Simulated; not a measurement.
beta tin (0 0 1) on zinc-blende InP (0 0 1) (film strained to the substrate, started from cuts of the bulks and a machine-learned relaxation; slabs In12P10 and Sn12, which can lie off the formulas)

A periodic stack without vacuum, beta tin (0 0 1) on zinc-blende InP (0 0 1) (film strained to the substrate, started from cuts of the bulks and a machine-learned relaxation; slabs In12P10 and Sn12, which can lie off the formulas): substrate slab In12P10, film Sn12, surface cells [[0, -1], [2, 1]] and [[0, 1], [-1, 0]], film strained by +0.4 and +0.4 %, outermost planes In/In and Sn/Sn as cut, which need not be the usual terminations and can put a slab off its formula.

The start was prepared with a machine-learned potential, and the result is one local minimum, with the in-plane cell held and forces under 0.04 eV/Å; the film has left the beta-tin stacking it is named for: its atoms now lie in pairs at nearly equal heights, not in evenly spaced planes of one atom each, so the barriers belong to this distorted tin film.

Calculation: PBE (plane waves to 420 eV, PAW). Spin–orbit coupling is left out; the runs are not spin-polarised. Its k-point mesh 5×5×1, Fermi–Dirac width 0.05 eV.

| Quantity | Value |
|---|---|
| interface area | 35.5 Å² |
| period | 27.13 Å |
| heights between the nearest atoms of the two slabs at the two interfaces | 1.96 and 2.53 Å |
| In–Sn contacts across the interfaces within 1.22 times the sum of covalent radii | 6, mean 3.03 Å |
| hole barrier (PBE, at the middle of a substrate layer that carries a field) | 0.37 eV |
| electron barrier (PBE, at the middle of a substrate layer that carries a field) | 0.07 eV |
| slope of the mean potential energy in the substrate | -1.8 MV/cm × e |

```xyz
34
Lattice="5.9600 0.0004 -0.0278 0.0001 5.9592 0.1000 1.8635 0.9606 27.1416" Properties=species:S:1:pos:R:3 pbc="T T T"
In     6.2035     6.2367     3.8174
In     3.1466     3.1423     3.7813
In     3.5969     5.7719     0.9206
In     5.7141     3.7216     0.8883
In     6.1903     6.0869     9.7729
In     3.2041     3.0931     9.7459
In     3.2151     6.1023     6.8076
In     6.1566     3.1787     6.7506
In     6.1903     5.9548    15.6510
In     3.2668     3.0344    15.8903
In     3.2188     6.0273    12.7457
In     6.1985     3.0476    12.7348
P      4.6675     1.7368     2.2173
P      1.6893     4.7145     2.3572
P      4.6882     1.6356     8.2216
P      1.7156     4.6161     8.2954
P      1.6988     1.6855     5.3161
P      4.6814     4.6661     5.2459
P      4.6563     1.5541    14.2023
P      1.7928     4.4935    14.2593
P      1.7115     1.5901    11.2247
P      4.7163     4.5592    11.2518
Sn     7.1764     1.6879    17.8134
Sn     4.1035     1.4162    19.1266
Sn     2.4736     4.4140    19.2026
Sn     5.3231     4.2350    17.9267
Sn     6.9484     1.3697    21.0507
Sn     3.9605     1.3245    22.3194
Sn     2.8799     4.3196    22.4113
Sn     5.8301     4.3451    21.2639
Sn     6.9644     1.2718    24.2125
Sn     3.9848     1.2686    25.4402
Sn     3.0360     4.2207    25.4983
Sn     5.9969     4.2573    24.3660
```
